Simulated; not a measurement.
AlN (P6_3mc), the program with PBEsol with spin-orbit coupling, rigid bands. Band gap 4.10 eV, N_c = 4.19e18 cm⁻³ and N_v = 5.90e19 cm⁻³ at 300 K, conductivity masses along z (a = (3.11, 0.00, 0.00) Å; b = (-1.56, 2.70, 0.00) Å; c = (0.00, 0.00, 4.98) Å) of 0.298 mₑ (electrons) and 0.412 mₑ (holes). Take k_BT = 0.02585 eV.

Problem. A film of it is 3 nm thick, with its normal along the direction named. Estimate the confinement energies in an infinite well.

Solution. ħ²π²/(2m t²) = 0.376 eV·nm²/(m/mₑ × t²) gives 140 meV for electrons and 101 meV for holes, so the gap would widen to about 4.34 eV. Finite barriers and nonparabolic bands lower this, and with several valleys or bands the heaviest mass along the normal sets the lowest level, not this average.

Problem. What thermal injection velocity √(2k_BT/πm) limits a ballistic channel along the direction named?

Solution. 9.86e6 cm/s for electrons and 8.38e6 cm/s for holes, a ratio of √(m_h/m_e) = 1.18, for dilute carriers.

Problem. Find the intrinsic carrier density and the intrinsic Fermi level.

Solution. n_i = √(N_c N_v) exp(−E_g/2k_BT) = 1.57e19 × exp(−79.30) = 5.7e-16 cm⁻³. The level lies (k_BT/2) ln(N_v/N_c) = 34 meV from mid-gap (positive towards the conduction band). Each 0.1 eV added to the gap lowers n_i by a factor of 6.9.

Rigid bands with the computed gap; masses take one relaxation time for all states.
